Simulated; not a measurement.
Start of a relaxation of (CsPbCl3)2/(CsGeI3)6 cubic perovskite (001) superlattice on CsGeI3 (CsPbCl3 and CsGeI3 held in this type, which need not be the stable form; untilted, as the cell's symmetry holds it, where a distortion can lie lower):

```yaml
crystal:
  lattice:
    - [5.98811, 0.00000, 0.00000]
    - [0.00000, 5.98811, 0.00000]
    - [0.00000, 0.00000, 47.02118]
  atoms:
    - { symbol: Cs, position: [0.00000, 0.00000, 0.00000] }
    - { symbol: Cl, position: [0.50000, 0.50000, 0.00000] }
    - { symbol: Pb, position: [0.50000, 0.50000, 0.05898] }
    - { symbol: Cl, position: [0.50000, 0.00000, 0.05898] }
    - { symbol: Cl, position: [0.00000, 0.50000, 0.05898] }
    - { symbol: Cs, position: [0.00000, 0.00000, 0.11795] }
    - { symbol: Cl, position: [0.50000, 0.50000, 0.11795] }
    - { symbol: Pb, position: [0.50000, 0.50000, 0.17693] }
    - { symbol: Cl, position: [0.50000, 0.00000, 0.17693] }
    - { symbol: Cl, position: [0.00000, 0.50000, 0.17693] }
    - { symbol: Cs, position: [0.00000, 0.00000, 0.23825] }
    - { symbol: I, position: [0.50000, 0.50000, 0.23825] }
    - { symbol: Ge, position: [0.50000, 0.50000, 0.30193] }
    - { symbol: I, position: [0.50000, 0.00000, 0.30193] }
    - { symbol: I, position: [0.00000, 0.50000, 0.30193] }
    - { symbol: Cs, position: [0.00000, 0.00000, 0.36560] }
    - { symbol: I, position: [0.50000, 0.50000, 0.36560] }
    - { symbol: Ge, position: [0.50000, 0.50000, 0.42928] }
    - { symbol: I, position: [0.50000, 0.00000, 0.42928] }
    - { symbol: I, position: [0.00000, 0.50000, 0.42928] }
    - { symbol: Cs, position: [0.00000, 0.00000, 0.49295] }
    - { symbol: I, position: [0.50000, 0.50000, 0.49295] }
    - { symbol: Ge, position: [0.50000, 0.50000, 0.55663] }
    - { symbol: I, position: [0.50000, 0.00000, 0.55663] }
    - { symbol: I, position: [0.00000, 0.50000, 0.55663] }
    - { symbol: Cs, position: [0.00000, 0.00000, 0.62030] }
    - { symbol: I, position: [0.50000, 0.50000, 0.62030] }
    - { symbol: Ge, position: [0.50000, 0.50000, 0.68398] }
    - { symbol: I, position: [0.50000, 0.00000, 0.68398] }
    - { symbol: I, position: [0.00000, 0.50000, 0.68398] }
    - { symbol: Cs, position: [0.00000, 0.00000, 0.74765] }
    - { symbol: I, position: [0.50000, 0.50000, 0.74765] }
    - { symbol: Ge, position: [0.50000, 0.50000, 0.81133] }
    - { symbol: I, position: [0.50000, 0.00000, 0.81133] }
    - { symbol: I, position: [0.00000, 0.50000, 0.81133] }
    - { symbol: Cs, position: [0.00000, 0.00000, 0.87500] }
    - { symbol: I, position: [0.50000, 0.50000, 0.87500] }
    - { symbol: Ge, position: [0.50000, 0.50000, 0.93867] }
    - { symbol: I, position: [0.50000, 0.00000, 0.93867] }
    - { symbol: I, position: [0.00000, 0.50000, 0.93867] }
```

Method: PBE (plane waves to 420 eV, PAW). Scalar-relativistic, without spin–orbit coupling. Its k-point mesh 4×4×1, Fermi–Dirac width 0.01 eV.

Held fixed: cell quantities a, b, angles; free forces relaxed under 0.02 eV/Å.

What does it relax into, and how much energy is released?

The energy falls by 0.521 eV, and the end has space group P4mm, which the start had and the run cannot lower.

```yaml
crystal:
  lattice:
    - [5.98811, 0.00000, 0.00000]
    - [0.00000, 5.98811, 0.00000]
    - [0.00000, 0.00000, 48.55345]
  atoms:
    - { symbol: Cs, position: [0.00000, 0.00000, 0.00362] }
    - { symbol: Cl, position: [0.50000, 0.50000, 0.99337] }
    - { symbol: Pb, position: [0.50000, 0.50000, 0.05602] }
    - { symbol: Cl, position: [0.50000, 0.00000, 0.05199] }
    - { symbol: Cl, position: [0.00000, 0.50000, 0.05199] }
    - { symbol: Cs, position: [0.00000, 0.00000, 0.12379] }
    - { symbol: Cl, position: [0.50000, 0.50000, 0.11176] }
    - { symbol: Pb, position: [0.50000, 0.50000, 0.17320] }
    - { symbol: Cl, position: [0.50000, 0.00000, 0.16882] }
    - { symbol: Cl, position: [0.00000, 0.50000, 0.16882] }
    - { symbol: Cs, position: [0.00000, 0.00000, 0.24376] }
    - { symbol: I, position: [0.50000, 0.50000, 0.23695] }
    - { symbol: Ge, position: [0.50000, 0.50000, 0.30777] }
    - { symbol: I, position: [0.50000, 0.00000, 0.30187] }
    - { symbol: I, position: [0.00000, 0.50000, 0.30187] }
    - { symbol: Cs, position: [0.00000, 0.00000, 0.36732] }
    - { symbol: I, position: [0.50000, 0.50000, 0.36474] }
    - { symbol: Ge, position: [0.50000, 0.50000, 0.43569] }
    - { symbol: I, position: [0.50000, 0.00000, 0.42896] }
    - { symbol: I, position: [0.00000, 0.50000, 0.42896] }
    - { symbol: Cs, position: [0.00000, 0.00000, 0.49361] }
    - { symbol: I, position: [0.50000, 0.50000, 0.49232] }
    - { symbol: Ge, position: [0.50000, 0.50000, 0.56315] }
    - { symbol: I, position: [0.50000, 0.00000, 0.55624] }
    - { symbol: I, position: [0.00000, 0.50000, 0.55624] }
    - { symbol: Cs, position: [0.00000, 0.00000, 0.62065] }
    - { symbol: I, position: [0.50000, 0.50000, 0.61968] }
    - { symbol: Ge, position: [0.50000, 0.50000, 0.69051] }
    - { symbol: I, position: [0.50000, 0.00000, 0.68354] }
    - { symbol: I, position: [0.00000, 0.50000, 0.68354] }
    - { symbol: Cs, position: [0.00000, 0.00000, 0.74830] }
    - { symbol: I, position: [0.50000, 0.50000, 0.74704] }
    - { symbol: Ge, position: [0.50000, 0.50000, 0.81760] }
    - { symbol: I, position: [0.50000, 0.00000, 0.81087] }
    - { symbol: I, position: [0.00000, 0.50000, 0.81087] }
    - { symbol: Cs, position: [0.00000, 0.00000, 0.87637] }
    - { symbol: I, position: [0.50000, 0.50000, 0.87425] }
    - { symbol: Ge, position: [0.50000, 0.50000, 0.94433] }
    - { symbol: I, position: [0.50000, 0.00000, 0.93909] }
    - { symbol: I, position: [0.00000, 0.50000, 0.93909] }
```
